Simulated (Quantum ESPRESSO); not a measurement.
**Input and output of a self-consistent single point for Pt (Fm-3m, 1 atom in the cell) (Quantum ESPRESSO)**

Method of the run: PBE, PSlibrary PAW (PBE) pseudopotentials (plane waves; Quantum ESPRESSO).

Input as run:

```fortran
&control
  calculation = 'scf'
  prefix = 'pt'
  outdir = './out'
  pseudo_dir = './'
  tprnfor = .true.
  tstress = .true.
/
&system
  ibrav = 2
  A = 3.9431500000
  nat = 1
  ntyp = 1
  ecutwfc = 45
  ecutrho = 450
  occupations = 'smearing'
  smearing = 'marzari-vanderbilt'
  degauss = 0.0147
/
&electrons
  conv_thr = 1.0e-11
  mixing_beta = 0.3
/
ATOMIC_SPECIES
Pt   195.0840  Pt.pbe-n-kjpaw_psl.1.0.0.UPF
ATOMIC_POSITIONS alat
Pt    0.0000000000    0.0000000000    0.0000000000
K_POINTS automatic
19 19 19  0 0 0
```

Log, with long lists cut:

```
     file Pt.pbe-n-kjpaw_psl.1.0.0.UPF: wavefunction(s)  6S 5D renormalized
     G-vector sticks info
     --------------------
     sticks:   dense  smooth     PW     G-vecs:    dense   smooth      PW
     Sum         859     349    121                16625     4279     869

     bravais-lattice index     =            2
     lattice parameter (alat)  =       7.4515  a.u.
     unit-cell volume          =     103.4348 (a.u.)^3
     number of atoms/cell      =            1
     number of atomic types    =            1
     number of electrons       =        10.00
     number of Kohn-Sham states=            9
     kinetic-energy cutoff     =      45.0000  Ry
     charge density cutoff     =     450.0000  Ry
     scf convergence threshold =      1.0E-11
     mixing beta               =       0.3000
     number of iterations used =            8  plain     mixing
     Exchange-correlation= SLA  PW   PBX  PBC
                           (   1   4   3   4   0   0   0)

     crystal axes: (cart. coord. in units of alat)
               a(1) = (  -0.500000   0.000000   0.500000 )
               a(2) = (   0.000000   0.500000   0.500000 )
               a(3) = (  -0.500000   0.500000   0.000000 )

     reciprocal axes: (cart. coord. in units 2 pi/alat)
               b(1) = ( -1.000000 -1.000000  1.000000 )
               b(2) = (  1.000000  1.000000  1.000000 )
               b(3) = ( -1.000000  1.000000 -1.000000 )

     ./Pt.pbe-n-kjpaw_psl.1.0.0.UPF
     Pseudo is Projector augmented-wave + core cor, Zval = 10.0
     Shape of augmentation charge: PSQ
     Using radial grid of 1277 points,  6 beta functions with:
     Q(r) pseudized with 0 coefficients

     atomic species   valence    mass     pseudopotential
     Pt               10.00   195.08400     Pt( 1.00)

     48 Sym. Ops., with inversion, found

   Cartesian axes

     site n.     atom                  positions (alat units)
         1        Pt     tau(   1) = (   0.0000000   0.0000000   0.0000000  )

     number of k points=   220  Marzari-Vanderbilt smearing, width (Ry)=  0.0147

     Number of k-points >= 100: set verbosity='high' to print them.

     Dense  grid:    16625 G-vectors     FFT dimensions: (  36,  36,  36)

     Smooth grid:     4279 G-vectors     FFT dimensions: (  24,  24,  24)

     Initial potential from superposition of free atoms

     starting charge       9.9998, renormalised to      10.0000

     Self-consistent Calculation

     iteration #  1     ecut=    45.00 Ry     beta= 0.30
     Davidson diagonalization with overlap
     ethr =  1.00E-02,  avg # of iterations =  6.1

     Threshold (ethr) on eigenvalues was too large:
     Diagonalizing with lowered threshold

     Davidson diagonalization with overlap
     ethr =  5.47E-04,  avg # of iterations =  2.5

     total energy              =    -747.29564577 Ry
     estimated scf accuracy    <       0.06385508 Ry

     iteration #  2     ecut=    45.00 Ry     beta= 0.30
     Davidson diagonalization with overlap
     ethr =  6.39E-04,  avg # of iterations =  1.1

     total energy              =    -747.29301562 Ry
     estimated scf accuracy    <       0.01359858 Ry

     iteration #  3     ecut=    45.00 Ry     beta= 0.30
     Davidson diagonalization with overlap
     ethr =  1.36E-04,  avg # of iterations =  3.4

     total energy              =    -747.29706277 Ry
     estimated scf accuracy    <       0.00079932 Ry

   [... 10 blocks of this kind left out ...]

     iteration # 14     ecut=    45.00 Ry     beta= 0.30
     Davidson diagonalization with overlap
     ethr =  1.68E-12,  avg # of iterations =  1.0

     total energy              =    -747.29743658 Ry
     estimated scf accuracy    <          1.1E-11 Ry

     iteration # 15     ecut=    45.00 Ry     beta= 0.30
     Davidson diagonalization with overlap
     ethr =  1.13E-13,  avg # of iterations =  2.2

     End of self-consistent calculation

     Number of k-points >= 100: set verbosity='high' to print the bands.

     the Fermi energy is    17.3091 ev

!    total energy              =    -747.29743658 Ry
     estimated scf accuracy    <          5.5E-12 Ry
     smearing contrib. (-TS)   =      -0.00023337 Ry
     internal energy E=F+TS    =    -747.29720321 Ry

     The total energy is F=E-TS. E is the sum of the following terms:
     one-electron contribution =      18.60236428 Ry
     hartree contribution      =       4.26836490 Ry
     xc contribution           =     -23.91381092 Ry
     ewald contribution        =     -61.52960260 Ry
     one-center paw contrib.   =    -684.72451887 Ry

     convergence has been achieved in  15 iterations

     Forces acting on atoms (cartesian axes, Ry/au):

     atom    1 type  1   force =     0.00000000    0.00000000    0.00000000

     Total force =     0.000000     Total SCF correction =     0.000000

          total   stress  (Ry/bohr**3)                   (kbar)     P=       64.26
   0.00043683  -0.00000000  -0.00000000           64.26       -0.00       -0.00
  -0.00000000   0.00043683   0.00000000           -0.00       64.26        0.00
  -0.00000000   0.00000000   0.00043683           -0.00        0.00       64.26

   JOB DONE.
```

The run converged in 15 iterations.

The starting cell comes from a database of computed structures (which also holds hypothetical and non-ambient phases and stackings), without a prior relaxation at this level. Spin polarisation is off. With a pressure of about 6 GPa the cell is away from its equilibrium volume at this level.

Cost on one core of a shared machine: roughly 40 s.
